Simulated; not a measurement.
Take BeTe in the zinc blende structure (space group F-43m, No. 216; a = 5.6043 Å) as the base. Axes: x, y, z lie along the cube axes.

Structures relaxed with PBEsol, PAW, 420 eV (no SOC).

Base:

Simulated powder pattern, Cu Kα1, λ = 1.54056 Å (kinematic, ideal powder, no thermal factors, no anomalous dispersion; the 10 strongest lines at most, above 2 %, up to 2θ = 90°):

```tsv
2θ (°)	I/Imax (%)	hkl
27.54	100	(111)
31.91	46	(200)
45.75	40	(220)
54.24	44	(311)
56.86	12	(222)
66.70	6.5	(400)
73.61	18	(331)
75.86	15	(420)
84.65	14	(422)
```

Perturbation: biaxial strain +1.50 %, plane normal [001], relaxed out of plane (Cartesian); in-plane vectors clamped, the third vector and the atoms free.

After the change:

Simulated powder pattern, Cu Kα1, λ = 1.54056 Å (kinematic, ideal powder, no thermal factors, no anomalous dispersion; the 10 strongest lines at most, above 2 %, up to 2θ = 90°):

```csv
2θ (°),I/Imax (%),hkl
27.38,100,(111)
31.43,31,(200)
32.31,15,(020)
45.04,14,(202)
45.70,27,(220)
53.52,30,(311)
54.68,14,(131)
56.51,12,(222)
73.45,12,(331)
83.59,9.3,(422)
```

The indices refer to the base's conventional cell; one index is shown for lines that coincide. The space group is now I-4m2 (No. 119).

Stability against distortions was not tested.
